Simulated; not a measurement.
The starting structures come from a database of crystals and need not be the phases stable at ambient conditions.

Data:

```yaml
crystal:
  lattice:
    - [3.90929, 0.00000, 0.00000]
    - [0.00000, 3.90929, 0.00000]
    - [0.00000, 0.00000, 5.52212]
  atoms:
    - { symbol: Zn, position: [0.50000, 0.00000, 0.76306] }
    - { symbol: Zn, position: [0.00000, 0.50000, 0.23694] }
    - { symbol: Se, position: [0.00000, 0.00000, 0.50000] }
    - { symbol: S, position: [0.50000, 0.50000, 0.00000] }
```

Space group of this cell: P-4m2. The cell is taken as given.

Computed with r2SCAN (plane waves, PAW).

The current runs along the normal of the first two printed vectors; no spin-orbit coupling. Scaled by the factor s: all lengths (ions clamped). Meshes 8×8×6 and 8×8 across the current in all rows.

```
s     mean pressure (GPa)  slowest mid-gap decay constant κ (1/Å)
----  -------------------  --------------------------------------
0.98                  5.0                                   0.167
1.00                  0.0                                   0.154
1.02                 -3.7                                       ?
```

Problem. Take the slope of the slowest mid-gap decay constant κ against ln s from the two given rows, extrapolate to s = 1.02, and say what the run there gives.

Solution. Slope = (0.167 − 0.154) / ln 0.98 = -0.643 1/Å. The line gives 0.154 + (-0.643) × ln 1.02 = 0.141 1/Å. The run gives 0.140 1/Å, which agrees with the line within the rounding of the printed values: no curvature can be read from these rows.
